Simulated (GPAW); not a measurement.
Checking a run of GPAW on SiP2 (Pa-3, 12 atoms in the cell). The aim is a self-consistent single point with DFT PBEsol, plane waves, GPAW PAW datasets PBEsol (made by gpaw-setup).

Cell that was meant: a = 5.6910 Å, b = 5.6910 Å, c = 5.6910 Å, α = 90.00°, β = 90.00°, γ = 90.00°.

Part of the input:

```python
from gpaw import GPAW, PW, FermiDirac

atoms = Atoms(['P', 'P', 'P', 'P', 'P', 'P', 'P', 'P', 'Si', 'Si', 'Si', 'Si'],
              cell=[[3.011548, 0.000000, 0.000000],
                    [0.000000, 3.011548, 0.000000],
                    [0.000000, 0.000000, 3.011548]],
              scaled_positions=[[0.390640, 0.390640, 0.390640],
                                [0.109360, 0.609360, 0.890640],
                                [0.890640, 0.109360, 0.609360],
                                [0.609360, 0.890640, 0.109360],
                                [0.609360, 0.609360, 0.609360],
                                [0.890640, 0.390640, 0.109360],
                                [0.109360, 0.890640, 0.390640],
                                [0.390640, 0.109360, 0.890640],
                                [0.000000, 0.000000, 0.000000],
                                [0.500000, 0.000000, 0.500000],
                                [0.500000, 0.500000, 0.000000],
                                [0.000000, 0.500000, 0.500000]],
              pbc=True)

calc = GPAW(mode=PW(600),
[...]
            nbands=-20,
            convergence={'density': 1e-05},
            symmetry={'symmorphic': False, 'tolerance': 0.0005},
            maxiter=60,
            txt='-')

atoms.calc = calc
```

Output (repeated stretches shortened):

```
Input parameters:
  convergence: {density: 1e-05}
  kpts: [3 3 3]
  maxiter: 60
  mode: {ecut: 600.0,
         name: pw}
  nbands: -20
   [... lines left out ...]
  11 Si     0.000000    1.505774    1.505774    ( 0.0000,  0.0000,  0.0000)

Unit cell:
           periodic     x           y           z      points  spacing
  1. axis:    yes    3.011548    0.000000    0.000000    18     0.1673
  2. axis:    yes    0.000000    3.011548    0.000000    18     0.1673
  3. axis:    yes    0.000000    0.000000    3.011548    18     0.1673

  Lengths:   3.011548   3.011548   3.011548
  Angles:   90.000000  90.000000  90.000000

Effective grid spacing dv^(1/3) = 0.1673
     iter     time        total  log10-change:
                         energy   eigst   dens
iter:   1 --:--:--   847.005469
iter:   2 --:--:--   852.301178   -0.87  -0.98
iter:   3 --:--:--   882.934718   -0.77  -1.01
iter:   4 --:--:--   881.457949   -3.07  -1.22
iter:   5 --:--:--   886.322777   -2.21  -1.22
iter:   6 --:--:--   885.983835   -0.92  -1.01
iter:   7 --:--:--   885.952490   -3.21  -1.91
iter:   8 --:--:--   886.008389   -3.97  -1.92
iter:   9 --:--:--   886.023120   -4.41  -1.96
iter:  10 --:--:--   886.004177c  -3.39  -2.07
iter:  11 --:--:--   885.999879c  -3.98  -1.85
   [... lines left out ...]
iter:  15 --:--:--   885.998723c  -5.83  -3.47
iter:  16 --:--:--   885.998711c  -7.83c -4.08
iter:  17 --:--:--   885.998713c  -8.48c -4.37
iter:  18 --:--:--   885.998714c  -8.41c -4.39
iter:  19 --:--:--   885.998708c  -8.72c -4.43
iter:  20 --:--:--   885.998706c  -9.26c -4.51
iter:  21 --:--:--   885.998706c  -9.71c -4.53
iter:  22 --:--:--   885.998709c  -8.11c -4.57
iter:  23 --:--:--   885.998710c  -9.47c -4.77
iter:  24 --:--:--   885.998713c  -8.61c -4.82
iter:  25 --:--:--   885.998713c -10.11c -4.99
iter:  26 --:--:--   885.998715c  -8.73c -5.01c
Converged after 26 iterations.

Dipole moment: (-0.000000, -0.000000, -0.000000) |e|*Ang

Energy contributions relative to reference atoms: (reference = -105781.920784)

Kinetic:       +4596.350510
Potential:     -3067.933495
External:        +0.000000
XC:            -661.332043
Entropy (-ST):   -0.110952
Local:          +18.969219
SIC:             +0.000000
--------------------------
Free energy:   +885.943239
Extrapolated:  +885.998715

Showing only first 2 kpts
 Kpt  Band  Eigenvalues  Occupancy
  0    26     61.89872    1.99888
  0    27     61.89872    1.99888
  0    28     63.93273    0.00001
  0    29     66.99404    0.00000

  1    26     62.27988    1.95079
  1    27     63.85005    0.00001
  1    28     64.66814    0.00000
  1    29     65.21780    0.00000

   [... lines left out ...]
Fermi level: 62.64786
No gap
   [... lines left out ...]
  8 Si    0.00000    0.00000    0.00000
  9 Si    0.00000    0.00000    0.00000
 10 Si    0.00000    0.00000   -0.00000
 11 Si   -0.00000   -0.00000   -0.00000

Stress tensor:
   -56.067677     0.000000     0.000000
     0.000000   -56.067677     0.000000
     0.000000     0.000000   -56.067677
Stress (GPa, Voigt): [-8983.0321 -8983.0321 -8983.0321     0.         0.         0.    ]
```

Task: Is this run sound? If not, what is wrong?

Result: The run is not sound. The fault is this: cell numbers converted the wrong way (times 0.529). 1 bohr is 0.529 Å, so a mix-up scales every length by 1.89 or 0.529 and the volume by 6.75 or 0.148. To fix it, give the lengths in the unit that the key or card expects. The run converged in 26 iterations without an error; against the sound input the free energy goes up by 79.8 eV/atom, the pressure goes from 0.54 to 8983 GPa and the largest force goes from 0.048 to 82.35 eV/Å.

On the sound input: the starting cell comes from a database of published, mostly measured structures (it also holds non-ambient and calculated ones), without a prior relaxation at this level. The run gives no clean gap (levels at the Fermi energy touch, overlap or are partly filled at this smearing), which alone does not show that the compound is a metal. Without a gap this mesh is coarse (it stands for a supercell whose shortest vector is 17 Å).
